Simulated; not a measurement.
**CdSe2 (Pa-3, No. 205, 12 atoms in the cell; start mp-1095493): band gap by level of theory**

No measured value is used here.

```tsv
level (code)	value (eV)
LDA	0.48
PBEsol	0.56
PBEsol+SOC	0.55 (indirect)
r²SCAN	1.03
r²SCAN+SOC	1.01 (indirect)
dielectric-dependent PBEsol hybrid	1.01
HSE06	1.50
HSE06+SOC	1.48 (indirect)
PBE0	2.14
```

Computed values are for a static lattice. Levels without +SOC have no spin–orbit coupling; where heavier elements are present it shifts gaps, mostly down, and can invert bands.  The dielectric-dependent PBEsol hybrid took an exact-exchange fraction of 0.081 (1/ε∞ as computed). Values are at the PBEsol cell. Cutoffs and k meshes differ between the levels. The program's density-functional and Hartree–Fock values are scalar-relativistic unless marked +SOC, with PAW data made under PBE.

A start named mp-… is a Materials Project structure, which need not be a measured phase.

The program is a code for electronic structure.
